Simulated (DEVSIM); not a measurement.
Structure: Au/ZrO2/n-Si capacitor, at 300 K.

Layer 1 from the left is ZrO2, thickness (nm) 17.0. Layer 2 from the left is Si, thickness (nm) 3100, Nd (cm⁻³) 3.4e16.

Metal gate on the left, work function 5.1 eV. Fixed charge at the semiconductor interface -1.9e10 cm⁻² (in units of +e); interface traps 1e10 cm⁻² eV⁻¹, uniform in energy, neutral level at 0.3 of the gap above the valence band.

Constants are typed, rounded textbook-type inputs, not results; the design itself was drawn at random and stands for no fabricated device. Values at 300 K.

ZrO2: gap (eV) 5.7, affinity (eV) 2.6, permittivity 25. Si: gap (eV) 1.124, affinity (eV) 4.05, permittivity 11.7, Nc (cm⁻³) 2.86e19, Nv (cm⁻³) 3.1e19.

Model (solved in DEVSIM): 1D Poisson equation in equilibrium, Boltzmann statistics, complete ionisation; no quantum confinement or tunnelling. Metal contacts follow the ideal Schottky-Mott rule: no Fermi-level pinning, no interface dipoles.

### Question
What does the simulation give for the flat-band voltage, the minimum of the low-frequency capacitance, the threshold voltage (band bending 2φF)?

### Answer
flat-band voltage 0.88 V; minimum of the low-frequency capacitance 0.0673 μF/cm²; threshold voltage (band bending 2φF) 0.03 V.
